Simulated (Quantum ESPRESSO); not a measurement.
## Several settings converged on SiO2 (Cmm2, 6 atoms in the cell)

```yaml
crystal:
  lattice:
    - [4.19254, 0.00000, 0.00000]
    - [0.00000, 4.19254, 0.00000]
    - [0.00000, 0.00000, 2.67801]
  atoms:
    - { symbol: Si, position: [0.00000, 0.00000, 0.01867] }
    - { symbol: Si, position: [0.50000, 0.50000, 0.50000] }
    - { symbol: O, position: [0.30600, 0.30600, 0.00000] }
    - { symbol: O, position: [0.80600, 0.19400, 0.50000] }
    - { symbol: O, position: [0.19400, 0.80600, 0.50000] }
    - { symbol: O, position: [0.69400, 0.69400, 0.00000] }
```

Base method: PBE, GBRV 1.5 ultrasoft (PBE) pseudopotentials (plane waves; Quantum ESPRESSO 7.5).

Base settings: ecutwfc = 40 Ry; ecutrho = 200 Ry; occupations = smearing; smearing = fermi-dirac; degauss = 0.00147 Ry; potentials = {Si: si_pbe_v1.uspp.F.UPF, O: o_pbe_v1.2.uspp.F.UPF}; K_POINTS = automatic 2 2 3 0 0 0; conv_thr = 1e-09 Ry; mixing_beta = 0.3.

The count of work is k-points × plane waves × bands × iterations; it is no time. 

**The cutoff for other potential files**

Level: DFT, PBE, plane waves, PSlibrary PAW (PBE, nonlinear core correction, no semicore states) pseudopotentials.

In this ladder: pseudopotentials = {Si: Si.pbe-n-kjpaw_psl.1.0.0.UPF, O: O.pbe-n-kjpaw_psl.0.1.UPF}. Moved along: ecutrho.

The second cell is the first with its lattice scaled by 0.98.

The mesh stays at the base's, so the ladder's end is converged at best in this setting alone.

Only quantities that move along the ladder and can be compared are tabulated; the gap is left out on so coarse a mesh.

```csv
ecutwfc,free energy less the last step's (meV/atom),energy of the compressed cell less the first (meV/atom),pressure (GPa),largest difference of a force vector from the last step's (eV/Å),count of work / last
25 Ry,1962.59,86.45,-142.40,0.133,0.093
30 Ry,587.68,72.60,-53.21,0.140,0.14
38 Ry,64.12,54.32,-1.44,0.017,0.17
47 Ry,15.21,53.56,7.50,0.002,0.28
55 Ry,13.32,53.37,7.38,0.002,0.30
66 Ry,6.01,53.36,7.08,0.000,0.47
82 Ry,0.79,53.18,7.54,0.000,0.65
110 Ry,0.00,53.16,7.53,0.000,1.0
```

Coarsest ecutwfc that holds the pressure within 0.1 GPa of the last step, with all finer ones: 82 Ry; the step before is off by 0.46 GPa.

Coarsest ecutwfc that holds the free energy within 2 meV/atom of the last step, with all finer ones: 82 Ry; the step before is off by 6.0 meV/atom.

Coarsest ecutwfc that holds the energy of the compressed cell less the first within 0.5 meV/atom of the last step, with all finer ones: 47 Ry, at 0.28 of the last step's count of work; the step before is off by 1.2 meV/atom.

The energy difference between the two cells stays within 1 meV/atom of the last step's from 47 Ry on, the total only from 82 Ry on: much of the error is common to both cells and cancels.

At the lowest cutoff the pressure lies 150 GPa under the last step's, the usual sign of Pulay stress in an incomplete plane-wave basis.

**The density cutoff**

The mesh stays at the base's, so the ladder's end is converged at best in this setting alone.

Only quantities that move along the ladder and can be compared are tabulated; the gap is left out on so coarse a mesh.

| ecutrho | free energy less the last step's (meV/atom) | pressure (GPa) | largest difference of a force vector from the last step's (eV/Å) |
|---|---|---|---|
| 80 Ry | -11.45 | 9.24 | 0.008 |
| 120 Ry | -0.89 | 7.93 | 0.002 |
| 160 Ry | 0.14 | 7.87 | 0.000 |
| 200 Ry | 0.12 | 7.88 | 0.000 |
| 240 Ry | 0.04 | 7.87 | 0.000 |
| 320 Ry | -0.03 | 7.87 | 0.000 |
| 400 Ry | 0.01 | 7.87 | 0.000 |
| 480 Ry | -0.02 | 7.88 | 0.000 |
| 640 Ry | 0.00 | 7.87 | 0.000 |

Coarsest ecutrho that holds the free energy within 5 meV/atom of the last step, with all finer ones: 120 Ry; the step before is off by 11 meV/atom.

Coarsest ecutrho that holds the forces within 0.005 eV/Å of the last step, with all finer ones: 120 Ry; the step before is off by 0.008 eV/Å.

Coarsest ecutrho that holds the pressure within 0.5 GPa of the last step, with all finer ones: 120 Ry; the step before is off by 1.4 GPa.

On the base run: the starting cell has typed, rounded lattice constants, without a prior relaxation at this level. Its lattice was rescaled by up to half a per cent. One atom was moved a little off its site on purpose. In the base run, with a pressure of about 8 GPa the cell is away from its equilibrium volume at this level. In the base run, forces exceed 1 eV/Å. The mesh is very coarse (it stands for a supercell whose shortest vector is 8 Å): a converged loop gives no converged values here.
